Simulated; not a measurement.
# BaTe: response to strain

The parent structure is BaTe in the rock salt structure (space group Fm-3m, No. 225; a = 7.064 Å). Axes: x, y, z lie along the cube axes.

Strains are applied to the cell and any free atomic positions relax; under biaxial strain the out-of-plane vector relaxes too.

All numbers come from PBE (PAW; 420 eV plane waves; spin-orbit coupling left out).

Candidates:
(a) biaxial strain +2.50 %, plane normal [001], relaxed out of plane
(b) biaxial strain −3.00 %, plane normal [001], relaxed out of plane
(c) biaxial strain −2.00 %, plane normal [001], relaxed out of plane

Before the change:

The band gap comes out as 1.66 eV.

### Question
Order them by band gap, lowest first.

### Answer
(b) biaxial strain −3.00 %, plane normal [001], relaxed out of plane (1.52 eV), (c) biaxial strain −2.00 %, plane normal [001], relaxed out of plane (1.57 eV), (a) biaxial strain +2.50 %, plane normal [001], relaxed out of plane (1.69 eV)

Spin-orbit coupling, missing from the scalar runs, can matter with Te. Stability against distortions was not tested.
